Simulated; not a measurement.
Base system: KNbO3 in the cubic perovskite structure (space group Pm-3m, No. 221).

```yaml
crystal:
  lattice:
    - [3.98649, 0.00000, 0.00000]
    - [0.00000, 3.98649, 0.00000]
    - [0.00000, 0.00000, 3.98649]
  atoms:
    - { symbol: K, position: [0.00000, 0.00000, 0.00000] }
    - { symbol: Nb, position: [0.50000, 0.50000, 0.50000] }
    - { symbol: O, position: [0.00000, 0.50000, 0.50000] }
    - { symbol: O, position: [0.50000, 0.50000, 0.00000] }
    - { symbol: O, position: [0.50000, 0.00000, 0.50000] }
```

Calculations: PBEsol (PAW, no spin-orbit coupling).

Base values:

Lattice parameter a: 3.986 Å
Smallest direct gap: 2.18 eV
Band gap: 1.53 eV

Now apply this change: every K is replaced by Na; the structure is relaxed again.

Question: What happens to the lattice parameter a?

Answer: The lattice parameter a decreases by 0.042 Å, from 3.986 Å to 3.944 Å.

Question: Predict the new smallest direct gap.

Answer: The smallest direct gap goes up by 0.22 eV (2.18 eV → 2.40 eV).

Question: What does the calculation give for the band gap after the change?

Answer: The band gap increases by 0.11 eV (1.53 eV → 1.64 eV).

Whether these cells are dynamically stable was not tested. Many cubic perovskites are stable only at high temperature; tilts and polar distortions were not tested. This is not the structure that KNbO3 has at room temperature and ambient pressure.
